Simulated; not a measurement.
The parent structure is PbSe in the rock salt structure (space group Fm-3m, No. 225; a = 6.218 Å).

Perturbation: a hydrostatic pressure of 0.9 GPa.

Levels (PAW): PBE (420 eV, without spin-orbit coupling); r2SCAN (500 eV, no spin-orbit coupling); HSE06 (420 eV, no spin-orbit coupling); PBE+SOC (420 eV, noncollinear with spin-orbit coupling).

One geometry, relaxed with PBE, under each level:

| level | band gap | lowest conduction level above the VBM at special points | electron mass | hole mass | pressure |
|---|---|---|---|---|---|
| PBE | 0.38 eV | L 0.38 eV; W 1.93 eV; K 3.40 eV; U 3.40 eV | 0.13 mₑ along k, 0.12 mₑ across (at L) | 0.16 mₑ along k, 0.11 mₑ across (at L) | 8.9 kbar |
| r2SCAN | 0.67 eV | L 0.67 eV; W 2.21 eV; K 3.70 eV; U 3.70 eV | 0.19 mₑ along k, 0.14 mₑ across (at L) | 0.24 mₑ along k, 0.11 mₑ across (at L) | -0.5 kbar |
| HSE06 | ? | ? | – | – | – |
| PBE+SOC | 0.11 eV | L 0.11 eV; W 1.81 eV; K 3.07 eV; U 3.07 eV | 0.089 mₑ along k, 0.069 mₑ across (at L) | 0.097 mₑ along k, 0.078 mₑ across (at L) | 6.0 kbar |

Q: Give the withheld HSE06 results.

A: 
- HSE06, band gap: 0.79 eV
- HSE06, lowest conduction level above the VBM at special points: L 0.79 eV; W 2.44 eV; K 3.99 eV; Γ 5.43 eV

Single points use the geometry relaxed with PBE. Their cutoffs differ, which shifts pressures a little. HSE06 was sampled on its mesh, a few special points and the semilocal edge points, so its gap is an upper bound. Differences between runs with and without spin-orbit coupling are approximate. With Pb present, leaving out spin-orbit coupling can change the band edges. Load acts through the strain it causes; cell and atoms are relaxed under it. Masses are band curvatures over ±0.01 Å⁻¹ around the edge. Along k means along the line from Γ to the band edge. Whether these cells are dynamically stable was not tested. The zero or small gap of PbSe under pressure 0.9 GPa can change with the level of theory.
